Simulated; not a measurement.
Start from SiO₂ in the CdI2 type structure (space group P-3m1, No. 164; a = 2.670 Å, c = 4.509 Å; a hypothetical phase, not in the database extracts checked; layered, stacked along the Cartesian z axis).

One thing is altered: the layers are restacked (two layers a cell, second turned by 180° and shifted by a/√3 one way, start P6_3mc; a/√3 is a third of the long diagonal of a hexagonal layer's cell, and shifts in brackets are in units of the in-plane vectors) and relaxed.

Levels (PAW, earlier PAW set): PBEsol-D3(BJ) (420 eV, no spin-orbit coupling); r2SCAN (500 eV, scalar-relativistic without spin-orbit coupling); HSE06 (420 eV, no spin-orbit coupling); PBEsol+SOC (420 eV, with spin-orbit coupling).

One geometry, relaxed with PBEsol-D3(BJ), under each level:

```csv
level,band gap,electron mass
PBEsol-D3(BJ),6.29 eV,–
r2SCAN,7.23 eV,–
HSE06,8.37 eV,–
PBEsol+SOC,6.29 eV,"0.76 mₑ along c, 0.37 mₑ across (at Γ)"
```

Single points use the geometry relaxed with PBEsol-D3(BJ). HSE06 gaps are upper bounds (no full band path). Differences between runs with and without spin-orbit coupling are approximate. Effective masses come from finite differences of ±0.01 Å⁻¹. No phonon test of stability was made.
